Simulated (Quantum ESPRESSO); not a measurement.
**Worked example: self-consistent single point of TaTc (Pm-3m, 2 atoms in the cell) in Quantum ESPRESSO**

Computed with LDA (PZ), GBRV 1.5 ultrasoft (LDA) pseudopotentials (plane waves; Quantum ESPRESSO 7.5).

Input as run:

```fortran
&control
    calculation = 'scf'
    prefix = 'scf'
    outdir = './work'
    pseudo_dir = './'
    tprnfor = .true.
    tstress = .true.
/
&system
    ibrav = 0
    nat = 2
    ntyp = 2
    ecutwfc = 40
    ecutrho = 320
    occupations = 'smearing'
    smearing = 'gaussian'
    degauss = 0.0036749
/
&electrons
    conv_thr = 1.0d-10
    mixing_beta = 0.3
/
ATOMIC_SPECIES
Ta   180.9479  ta_lda_v1.uspp.F.UPF
Tc    97.9072  tc_lda_v1.uspp.F.UPF
ATOMIC_POSITIONS crystal
Ta    0.0000000000    0.0000000000    0.0000000000
Tc    0.5000000000    0.5000000000    0.5000000000
K_POINTS automatic
14 14 14  0 0 0
CELL_PARAMETERS bohr
   5.9997859594     0.0000000000     0.0000000000
   0.0000000000     5.9997859594     0.0000000000
   0.0000000000     0.0000000000     5.9997859594
```

Log, with long lists cut:

```
     Message from routine setup:
     using ibrav=0 with symmetry is DISCOURAGED, use correct ibrav instead
     G-vector sticks info
     --------------------
     sticks:   dense  smooth     PW     G-vecs:    dense   smooth      PW
     Sum         917     457    145                20815     7249    1357

     bravais-lattice index     =            0
     lattice parameter (alat)  =       5.9998  a.u.
     unit-cell volume          =     215.9769 (a.u.)^3
     number of atoms/cell      =            2
     number of atomic types    =            2
     number of electrons       =        28.00
     number of Kohn-Sham states=           18
     kinetic-energy cutoff     =      40.0000  Ry
     charge density cutoff     =     320.0000  Ry
     scf convergence threshold =      1.0E-10
     mixing beta               =       0.3000
     number of iterations used =            8  plain     mixing
     Exchange-correlation= SLA  PZ   NOGX NOGC
                           (   1   1   0   0   0   0   0)

     crystal axes: (cart. coord. in units of alat)
               a(1) = (   1.000000   0.000000   0.000000 )
               a(2) = (   0.000000   1.000000   0.000000 )
               a(3) = (   0.000000   0.000000   1.000000 )

     reciprocal axes: (cart. coord. in units 2 pi/alat)
               b(1) = (  1.000000  0.000000  0.000000 )
               b(2) = (  0.000000  1.000000  0.000000 )
               b(3) = (  0.000000  0.000000  1.000000 )

     ./ta_lda_v1.uspp.F.UPF
     Pseudo is Ultrasoft + core correction, Zval = 13.0
     Using radial grid of  921 points,  7 beta functions with:
     Q(r) pseudized with  6 coefficients,  rinner =    1.300   1.300   1.300
                                                       1.300   1.300   1.300
                                                       1.300

     ./tc_lda_v1.uspp.F.UPF
     Pseudo is Ultrasoft + core correction, Zval = 15.0
     Using radial grid of  965 points,  6 beta functions with:
     Q(r) pseudized with  8 coefficients,  rinner =    1.300   1.300   1.300
                                                       1.300   1.300

     atomic species   valence    mass     pseudopotential
     Ta               13.00   180.94790     Ta( 1.00)
     Tc               15.00    97.90720     Tc( 1.00)

     48 Sym. Ops., with inversion, found

   Cartesian axes

     site n.     atom                  positions (alat units)
         1        Ta     tau(   1) = (   0.0000000   0.0000000   0.0000000  )
         2        Tc     tau(   2) = (   0.5000000   0.5000000   0.5000000  )

     number of k points=   120  Gaussian smearing, width (Ry)=  0.0037

     Number of k-points >= 100: set verbosity='high' to print them.

     Dense  grid:    20815 G-vectors     FFT dimensions: (  36,  36,  36)

     Smooth grid:     7249 G-vectors     FFT dimensions: (  25,  25,  25)

     Initial potential from superposition of free atoms

     starting charge      26.9991, renormalised to      28.0000

     negative rho (up, down):  2.149E-01 0.000E+00

     Self-consistent Calculation

     iteration #  1     ecut=    40.00 Ry     beta= 0.30
     Davidson diagonalization with overlap
     ethr =  1.00E-02,  avg # of iterations =  2.0

     negative rho (up, down):  2.163E-01 0.000E+00

     total energy              =    -316.34079317 Ry
     estimated scf accuracy    <       0.74022090 Ry

     iteration #  2     ecut=    40.00 Ry     beta= 0.30
     Davidson diagonalization with overlap
     ethr =  2.64E-03,  avg # of iterations =  2.1

     negative rho (up, down):  2.160E-01 0.000E+00

     total energy              =    -316.37772611 Ry
     estimated scf accuracy    <       0.25095511 Ry

     iteration #  3     ecut=    40.00 Ry     beta= 0.30
     Davidson diagonalization with overlap
     ethr =  8.96E-04,  avg # of iterations =  1.4

     negative rho (up, down):  2.175E-01 0.000E+00

     total energy              =    -316.37529136 Ry
     estimated scf accuracy    <       0.05398293 Ry

   [... 10 blocks of this kind left out ...]

     iteration # 14     ecut=    40.00 Ry     beta= 0.30
     Davidson diagonalization with overlap
     ethr =  8.27E-13,  avg # of iterations =  1.0

     negative rho (up, down):  2.189E-01 0.000E+00

     total energy              =    -316.38685807 Ry
     estimated scf accuracy    <          1.4E-10 Ry

     iteration # 15     ecut=    40.00 Ry     beta= 0.30
     Davidson diagonalization with overlap
     ethr =  4.87E-13,  avg # of iterations =  1.2

     negative rho (up, down):  2.189E-01 0.000E+00

     End of self-consistent calculation

     Number of k-points >= 100: set verbosity='high' to print the bands.

     the Fermi energy is    20.8134 ev

!    total energy              =    -316.38685807 Ry
     estimated scf accuracy    <          4.6E-11 Ry
     smearing contrib. (-TS)   =      -0.00005315 Ry
     internal energy E=F+TS    =    -316.38680492 Ry

     The total energy is F=E-TS. E is the sum of the following terms:
     one-electron contribution =     -41.52037362 Ry
     hartree contribution      =      37.63681590 Ry
     xc contribution           =     -74.05303500 Ry
     ewald contribution        =    -238.45021221 Ry

     convergence has been achieved in  15 iterations

     negative rho (up, down):  2.189E-01 0.000E+00

     Forces acting on atoms (cartesian axes, Ry/au):

     atom    1 type  1   force =     0.00000000    0.00000000    0.00000000
     atom    2 type  2   force =     0.00000000    0.00000000    0.00000000

     Total force =     0.000000     Total SCF correction =     0.000000

     negative rho (up, down):  2.189E-01 0.000E+00
          total   stress  (Ry/bohr**3)                   (kbar)     P=     -120.02
  -0.00081587   0.00000000   0.00000000         -120.02        0.00        0.00
   0.00000000  -0.00081587   0.00000000            0.00     -120.02        0.00
   0.00000000   0.00000000  -0.00081587            0.00        0.00     -120.02

   JOB DONE.
```

The run converged in 15 iterations.

The starting cell comes from a database of computed structures (which also holds hypothetical and non-ambient phases and stackings), without a prior relaxation at this level. Spin polarisation is off. With a pressure of about -12 GPa the cell is away from its equilibrium volume at this level.

Cost on one core of a shared machine: roughly 50 s.
